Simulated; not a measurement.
Cubic perovskite BaHfO3

Level of theory: dielectric-dependent PBE hybrid (plane waves, PAW).

Settings: plane-wave cutoff 460 eV, 6×6×6 k mesh, Fermi–Dirac smearing 0.01 eV, exact-exchange fraction 0.214 as found, scalar-relativistic PAW data made under PBE.

Cell: measured lattice: a = b = c = 4.1710 Å, α = β = γ = 90.00°.

```json
{
  "band_gap": "5.60 eV (on the SCF k mesh)",
  "smallest_direct_gap_on_the_k_points_sampled": "5.75 eV"
}
```

Note: cell and atoms aren't relaxed at this level (pressure 1.0 GPa).

Spin–orbit coupling is not included.

Static lattice: no zero-point or thermal effects.
